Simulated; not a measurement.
**Effect of biaxial strain +2.00 %, plane normal [001], relaxed out of plane on HgF2**

Consider HgF2 in the fluorite structure (space group Fm-3m, No. 225; a = 5.539 Å). Axes: x, y, z lie along the cube axes.

It is then changed as follows: tensile biaxial strain of 2.00 % in the plane normal to [001], as in epitaxy on a mismatched substrate; the out-of-plane cell vector and the atoms relax.

The values are results of PBEsol (PAW; 420 eV plane waves; no SOC), not measurements. Γ-centred 10×10×10 mesh, Fermi–Dirac width 0.05 eV.

- Volume per atom: 14.46 Å³ (base 14.16 Å³)
- Space group: I4/mmm (No. 139) (base Fm-3m (No. 225))
- Shortest interatomic distance: 2.416 Å (base 2.398 Å)
- Energy relative to the base (free energy F): +5.4 meV/atom
- Pressure (mean of the normal stresses, compression positive): -2.02 GPa (base 0.01 GPa)
- Band gap: 0.77 eV (base 0.80 eV)
- Gap character: direct at Γ (base direct at Γ)
- Electron mass: 0.26 mₑ (at Γ) (base 0.27 mₑ (at Γ))
- Valence-band top at Γ (three highest levels, from the VBM): 0.00, 0.00, -0.09 eV (base 0.00, 0.00, 0.00 eV)
- Out-of-plane strain: -1.87 %
- Ratio −ε⊥/ε∥: 0.93

Final structure (turned so that z lies along the plane normal):

```
CELL_PARAMETERS angstrom
      3.99482     0.00000     0.00000
      0.00000     3.99482     0.00000
      1.99741    -1.99741     2.71763
ATOMIC_POSITIONS crystal
  Hg 0.00000 0.00000 0.00000
  F  0.75000 0.75000 0.50000
  F  0.25000 0.25000 0.50000
```

Spin-orbit coupling, missing from the scalar runs, can matter with Hg. Effective masses come from finite differences of ±0.01 Å⁻¹. Whether these cells are dynamically stable was not tested. k-point labels follow each cell's own Brillouin zone.
